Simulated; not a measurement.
Start of a relaxation of fcc Al (0 0 1) on cubic KTaO3 (0 0 1) (film strained to the substrate, faces as cut), prepared with a machine-learned potential:

```yaml
crystal:
  lattice:
    - [4.02459, 0.00000, 0.02553]
    - [0.00000, 4.02459, -0.02584]
    - [1.18051, 0.82963, 27.56943]
  atoms:
    - { symbol: K, position: [0.02114, 0.00067, 0.05289] }
    - { symbol: O, position: [0.53370, 0.50887, 0.04785] }
    - { symbol: K, position: [0.97243, 0.97465, 0.19499] }
    - { symbol: Ta, position: [0.49423, 0.48403, 0.12162] }
    - { symbol: O, position: [0.00341, 0.49249, 0.12116] }
    - { symbol: O, position: [0.50220, 0.99295, 0.12118] }
    - { symbol: O, position: [0.47700, 0.48050, 0.19451] }
    - { symbol: K, position: [0.92475, 0.95414, 0.34029] }
    - { symbol: Ta, position: [0.44917, 0.46517, 0.26761] }
    - { symbol: O, position: [0.95049, 0.46765, 0.26767] }
    - { symbol: O, position: [0.45003, 0.96842, 0.26766] }
    - { symbol: O, position: [0.42565, 0.45893, 0.34091] }
    - { symbol: K, position: [0.87791, 0.93093, 0.48302] }
    - { symbol: Ta, position: [0.39996, 0.43838, 0.41382] }
    - { symbol: O, position: [0.90091, 0.44853, 0.41434] }
    - { symbol: O, position: [0.40026, 0.94943, 0.41420] }
    - { symbol: O, position: [0.37800, 0.44321, 0.48749] }
    - { symbol: Al, position: [0.83850, 0.61598, 0.65907] }
    - { symbol: Al, position: [0.33489, 0.14835, 0.65725] }
    - { symbol: Al, position: [0.36113, 0.46440, 0.55448] }
    - { symbol: Al, position: [0.85200, 0.08605, 0.59207] }
    - { symbol: Al, position: [0.79606, 0.61531, 0.80694] }
    - { symbol: Al, position: [0.28726, 0.11881, 0.80325] }
    - { symbol: Al, position: [0.31692, 0.64126, 0.72949] }
    - { symbol: Al, position: [0.81286, 0.12490, 0.73301] }
    - { symbol: Al, position: [0.58083, 0.53498, 0.98079] }
    - { symbol: Al, position: [0.19973, 0.06021, 0.94400] }
    - { symbol: Al, position: [0.26900, 0.58909, 0.87805] }
    - { symbol: Al, position: [0.74762, 0.09973, 0.87827] }
```

The numbers are results of PBE (plane waves to 420 eV, PAW), not measurements. No spin–orbit coupling; the runs are not spin-polarised. Its k-point mesh 8×8×1, Fermi–Dirac width 0.05 eV.

Held fixed: cell quantities a, b, gamma; free forces relaxed under 0.04 eV/Å.

Problem. What does it relax into, and how much energy is released?

Solution. The energy falls by 0.283 eV, and the end has space group P1.

```yaml
crystal:
  lattice:
    - [4.02408, 0.00052, 0.06927]
    - [0.00051, 4.02408, -0.06945]
    - [1.47864, 0.53235, 27.79307]
  atoms:
    - { symbol: K, position: [0.08750, 0.01898, 0.05772] }
    - { symbol: O, position: [0.59170, 0.51931, 0.04967] }
    - { symbol: K, position: [0.01988, 0.01731, 0.19602] }
    - { symbol: Ta, position: [0.55570, 0.51820, 0.12297] }
    - { symbol: O, position: [0.05561, 0.51823, 0.12323] }
    - { symbol: O, position: [0.55558, 0.01831, 0.12324] }
    - { symbol: O, position: [0.52034, 0.51754, 0.19525] }
    - { symbol: K, position: [0.94948, 0.01590, 0.33970] }
    - { symbol: Ta, position: [0.48453, 0.51635, 0.26786] }
    - { symbol: O, position: [0.98475, 0.51665, 0.26786] }
    - { symbol: O, position: [0.48468, 0.01678, 0.26786] }
    - { symbol: O, position: [0.44917, 0.51618, 0.34047] }
    - { symbol: K, position: [0.88201, 0.01461, 0.47799] }
    - { symbol: Ta, position: [0.41380, 0.51528, 0.41276] }
    - { symbol: O, position: [0.91386, 0.51544, 0.41248] }
    - { symbol: O, position: [0.41386, 0.01554, 0.41247] }
    - { symbol: O, position: [0.37782, 0.51520, 0.48604] }
    - { symbol: Al, position: [0.78959, 0.52365, 0.65700] }
    - { symbol: Al, position: [0.29020, 0.02420, 0.65636] }
    - { symbol: Al, position: [0.34527, 0.51581, 0.55203] }
    - { symbol: Al, position: [0.82360, 0.02246, 0.58924] }
    - { symbol: Al, position: [0.71630, 0.52397, 0.80528] }
    - { symbol: Al, position: [0.21702, 0.02401, 0.80374] }
    - { symbol: Al, position: [0.25337, 0.52419, 0.73043] }
    - { symbol: Al, position: [0.75266, 0.02388, 0.73197] }
    - { symbol: Al, position: [0.62433, 0.52040, 0.98367] }
    - { symbol: Al, position: [0.14602, 0.02252, 0.94648] }
    - { symbol: Al, position: [0.18001, 0.52354, 0.87870] }
    - { symbol: Al, position: [0.67942, 0.02360, 0.87935] }
```
